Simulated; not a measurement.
A structure of Sc-slab on WSe2 (a run towards one local minimum of the spacing) (WSe2 trigonal-prismatic (1H); facing atoms over hollows or bridges; layers strained to one cell) off equilibrium:

```
CELL_PARAMETERS angstrom
      3.28548     0.00000     0.00000
     -1.64274     2.84531     0.00000
      0.00000     0.00000    31.91000
ATOMIC_POSITIONS crystal
  Se 0.66667 0.33333 0.28204
  W  0.33333 0.66667 0.33469
  Se 0.66667 0.33333 0.38734
  Sc 0.33333 0.66667 0.47822
  Sc 0.00000 0.00000 0.55813
  Sc 0.33333 0.66667 0.63804
  Sc 0.00000 0.00000 0.71796
```

These are PBE+D3(BJ) (plane waves to 420 eV, PAW) values and carry that method's errors. No spin–orbit coupling. Its k-point mesh 15×15×1, Fermi–Dirac width 0.05 eV. A dipole correction is on.

### Question
What forces act on the atoms (eV/Å, in the order given)?

### Answer
```csv
atom,Fx,Fy,Fz
Se1,0.000,0.000,-0.152
W2,0.000,0.000,-0.265
Se3,0.000,0.000,0.992
Sc4,0.000,0.000,-0.281
Sc5,0.000,0.000,-0.312
Sc6,0.000,0.000,0.148
Sc7,0.000,0.000,-0.131
```
